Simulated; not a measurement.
**Antifluorite Na2S**

The numbers are results of r²SCAN (PAW), not measurements.

Run with plane-wave cutoff 600 eV, 10×10×10 k mesh, scalar-relativistic PAW data made under PBE.

Cell (relaxed at this level):

```
Na2S
1.0
    0.00000     3.25556     3.25556
    3.25556     0.00000     3.25556
    3.25556     3.25556     0.00000
Na S
2 1
Direct
  0.25000   0.25000   0.25000
  0.75000   0.75000   0.75000
  0.00000   0.00000   0.00000
```

For antifluorite Na2S, the elastic constant C11 is 57.9 GPa, the elastic constant C12 comes out as 17.2 GPa and the elastic constant C44 is 19.3 GPa. The voigt–Reuss–Hill bulk modulus comes out as 30.7 GPa, the polycrystal shear modulus (Hill average) is 19.7 GPa and the Young modulus is 48.7 GPa. The Poisson ratio is 0.236.

Elastic constants are with the ions relaxed.

Static lattice: no zero-point or thermal effects.

It cost around 7 core-minutes (rough) of CPU time.

The program is an electronic-structure code.
